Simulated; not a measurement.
**Input and output of a self-consistent single point for Ge (P6_3/mmc, 4 atoms in the cell) (unnamed code)**

Level of theory: LDA (PW92), PAW files made with PBE (plane waves; the unnamed code).

Input as run:

Unnamed-code input:
```yaml
crystal:
  lattice:
    - [3.977602, 0.000000, 0.000000]
    - [-1.988801, 3.444704, 0.000000]
    - [0.000000, 0.000000, 6.566383]
  atoms:
    - { symbol: Ge, position: [0.666667, 0.333333, 0.062900] }
    - { symbol: Ge, position: [0.333333, 0.666667, 0.937100] }
    - { symbol: Ge, position: [0.333333, 0.666667, 0.562900] }
    - { symbol: Ge, position: [0.666667, 0.333333, 0.437100] }
basis:
  ecutwfc: 30.9 Ry
kpoints:
  mp_grid: { grid: [10, 10, 5] }
hamiltonian:
  xc: lda
  pseudopotentials: { paw: { folder: ./paw }, kind: paw }
scf:
  occupations: { method: fermi_dirac, width: 0.0073 Ry }
output:
  forces: true
  eigenvalues: true
  stress: true
```

The program printed (abridged):

```
WARN the atoms were moved onto the symmetric positions of the space group found under crystal.symmetry.tolerance 1.0e-5 (fractional …
WARN dft: RAYON_NUM_THREADS=1 ignored (pool sized by the plan → 1); use --threads N
Pseudopotentials: kind: paw
Pseudopotential: Ge, paw, valence charge 14
Crystal: 4 atoms, lattice volume = 89.970 Å³
Basis set: ecut = 420.4159175005146 eV, 1761 PW (Γ)
Bands: 34, of which v1, the nominal top of the filled ones, is band 28 counted from 1 (27 counted from 0)
Symmetry: 24 space group operations
Space group: P63/mmc (ITA 194), of the structure as read, at distance tolerance 4.5e-5 Å
k-points: 42 of 500
PAW frozen core: Ge, regenerated for the run's functional, and the local potential with it
Initial density: superposition of atomic densities (chi_scale 0.1, normalization cell)
Initial wavefunctions: pseudopotential atomic-orbital guess
Eigensolver: davidson
Functional: x = slater, c = lda
SCF iter   1: F=—  HF=-16863.111677 eV  |F-HF|=—  |Δ(HF+E_count)|=         —  Δρ=3.51e-2  dr2=1.01e0  ethr=3.10e-3  ⟨swp⟩=5.8  Hψ=5509  notcnv=0
all-band conjugate gradients solve this SCF's bands
preconditioner: auto → Kerker (q_TF=auto, 2.521 Å⁻¹)
SCF iter   2: F=—  HF=-16862.986465 eV  |F-HF|=—  |Δ(HF+E_count)|=   1.25e-1  Δρ=2.29e-2  dr2=5.04e-1  ethr=1.81e-3  ⟨swp⟩=2.0  Hψ=1979  notcnv=0  defer=5
SCF iter   3: F=—  HF=-16862.843954 eV  |F-HF|=—  |Δ(HF+E_count)|=   1.43e-1  Δρ=3.90e-3  dr2=2.59e-2  ethr=9.01e-4  ⟨swp⟩=2.1  Hψ=2009  notcnv=0  defer=5
SCF iter   4: F=—  HF=-16862.840774 eV  |F-HF|=—  |Δ(HF+E_count)|=   3.18e-3  Δρ=2.37e-3  dr2=8.00e-3  ethr=4.62e-5  ⟨swp⟩=2.0  Hψ=2263  notcnv=0  defer=5
SCF iter   5: F=—  HF=-16862.839927 eV  |F-HF|=—  |Δ(HF+E_count)|=   8.47e-4  Δρ=7.49e-4  dr2=4.32e-4  ethr=1.43e-5  ⟨swp⟩=2.0  Hψ=2600  notcnv=0  defer=5
SCF iter   6: F=—  HF=-16862.839938 eV  |F-HF|=—  |Δ(HF+E_count)|=   1.11e-5  Δρ=1.96e-4  dr2=4.82e-5  ethr=7.71e-7  ⟨swp⟩=2.0  Hψ=2502  notcnv=0  defer=5
SCF iter   7: F=—  HF=-16862.839969 eV  |F-HF|=—  |Δ(HF+E_count)|=   3.16e-5  Δρ=6.78e-5  dr2=7.24e-6  ethr=8.60e-8  ⟨swp⟩=3.0  Hψ=2762  notcnv=0  defer=5
SCF iter   8: F=—  HF=-16862.839971 eV  |F-HF|=—  |Δ(HF+E_count)|=   1.79e-6  Δρ=1.62e-5  dr2=3.49e-7  ethr=1.29e-8  ⟨swp⟩=2.1  Hψ=2556  notcnv=0  defer=5
SCF iter   9: F=-16862.839971 eV  HF=-16862.839971 eV  |F-HF|=2.98e-9  |Δ(HF+E_count)|=   1.68e-8  Δρ=3.56e-6  dr2=1.70e-8  ethr=1.79e-10  ⟨swp⟩=5.6  Hψ=5006  notcnv=0
the search or the solves at the SCF's close seem to have found levels that the self-consistency loop had missed (the run counts 1) …
SCF 1 converged in 9 iterations: F = -16862.839971 eV  dr2 = 1.70e-8
SCF converged after 9 iterations
Free energy (F): -16862.839971 eV
Harris-Foulkes:  -16862.839971 eV  (|F-HF|=2.98e-9)
Internal energy: -16862.832026 eV  (E = F + TS)
E sigma→0 (E₀):  -16862.835999 eV
Entropy (-TS):   -0.007945 eV (-1.986 meV/atom)
Fermi energy:    8.361829 eV
--- Per-component energies (eV) ---
  E_band       = -618.666369
  E_kinetic    = 373.567993
  E_local      = -9018.718259  (includes V_loc(G=0)·N_el)
  E_nonlocal   = 884.065042
  E_hartree    = 4293.478103
  E_xc         = -285.945263
  E_vxc        = -262.893977  (∫ρ·V_xc dr)
  E_paw        = -7738.298929  (= ΣΔE_a)
  E_vpaw       = -1181.642896  (= ΣTr[D̂ρ^β])
  E_aug_tail   = 0.000068  (compensation charges beyond the density's cutoff)
  E_ewald      = -5378.614088
  E_core_change = 7.633306  (= ΣΔE_core)
  E_smearing   = -0.007945  (= −TS)
  E_closure    = -0.000000  (closes the sum)
  Σ components = -16862.839971   (vs F -16862.839971, Δ=0.00e0)
--- Forces (eV/Å), atoms counted from 1 ---
  atom   1  Ge    -0.00000000    -0.00000000     0.00574289
  atom   2  Ge     0.00000000     0.00000000    -0.00574289
  atom   3  Ge     0.00000000     0.00000000     0.00574289
  atom   4  Ge     0.00000000    -0.00000000    -0.00574289
  max |Σ_I F_I| component: 9.25e-18 eV/Å
--- Stress (GPa, compression-positive) ---
       -0.961361      -0.000000      -0.000000
       -0.000000      -0.961361       0.000000
       -0.000000       0.000000      -1.063483
  P = ⅓ Tr σ = -0.9954 GPa (-9.954 kbar)
  The stress holds the Pulay correction. Without it, at fixed plane waves, as pw.x and ABINIT print it: P = -1.0268 GPa
--- Band table (eV; the first three rows and the last of 42) ---
  k-point 0: bands = ["-16.6856", "-16.6856", "-16.6461", "-16.6461", "-16.6456", "-16.6322", "-16.6202", "-16.6202", "-16.5662", "-16.5662", "-16.4374", "-16.4374", "-16.4230", "-16.4066", "-16.4026", "-16.4026", "-16.3843", "-16.3843", "-16.3531", [...]
  k-point 1: bands = ["-16.6828", "-16.6828", "-16.6524", "-16.6524", "-16.6439", "-16.6330", "-16.6133", "-16.6133", "-16.5714", "-16.5714", "-16.4335", "-16.4335", "-16.4219", "-16.4086", "-16.4061", "-16.4061", "-16.3804", "-16.3804", "-16.3557", [...]
  k-point 2: bands = ["-16.6750", "-16.6750", "-16.6639", "-16.6639", "-16.6398", "-16.6355", "-16.5995", "-16.5995", "-16.5842", "-16.5842", "-16.4243", "-16.4243", "-16.4186", "-16.4141", "-16.4141", "-16.4135", "-16.3719", "-16.3719", "-16.3626", [...]
  k-point 41: bands = ["-16.7043", "-16.6977", "-16.6814", "-16.6787", "-16.6090", "-16.6032", "-16.5514", "-16.5409", "-16.5257", "-16.5250", "-16.4954", "-16.4939", "-16.4647", "-16.4586", "-16.4385", "-16.4345", "-16.3550", "-16.3522", [...]
```

The run converged in 9 iterations.

The starting cell comes from a database of computed structures (which also holds hypothetical and non-ambient phases and stackings), without a prior relaxation at this level. Its lattice was rescaled by up to half a per cent. The unnamed code's pressure includes its estimate of the finite-basis (Pulay) stress.
